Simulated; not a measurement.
**CsPbCl3 under a change: uniaxial strain ε_zz = −1.20 %**

Base system: CsPbCl₃ in the cubic perovskite structure (space group Pm-3m, No. 221; a = 5.7356 Å). Axes: x, y, z lie along the cube axes.

One thing is altered: uniaxial strain ε_zz = −1.20 %, all other strain components held at zero, atoms relaxed at fixed cell.

Method: DFT with PBE, PAW potentials and a 420 eV plane-wave cutoff, no spin-orbit coupling. Γ-centred 6×6×6 mesh, Fermi–Dirac width 0.05 eV.

The volume per atom drops by 0.453 Å³ to 37.28 Å³ and the space group goes from Pm-3m (No. 221) to P4/mmm (No. 123). The energy rises by 0.9 meV/atom and the pressure (mean of the normal stresses, compression positive) goes from zero to 2.8 kbar. The band gap falls by 0.07 eV (2.21 eV → 2.14 eV) and the gap character is direct at A. The hole mass becomes 0.20 mₑ along z, 0.22 mₑ across (at R) (base: 0.22 mₑ (at R)) and the valley order (the lowest conduction-band minima on the path, energy above the VBM, named in the base's zone) goes from R along ⟨111⟩ 2.21 eV; Γ 3.67 eV to R along [111] 2.14 eV; Γ 3.61 eV. The stress (xx, yy, zz, yz, xz, xy; compression positive) comes out as (0.10, 0.10, 0.63, 0.00, 0.00, 0.00) GPa.

With Pb present, leaving out spin-orbit coupling can change the band edges. Effective masses come from finite differences of ±0.01 Å⁻¹. No phonon test of stability was made. Many cubic perovskites are stable only at high temperature; tilts and polar distortions were not tested. This is not the structure that CsPbCl3 has at room temperature and ambient pressure. k-point labels follow each cell's own Brillouin zone.
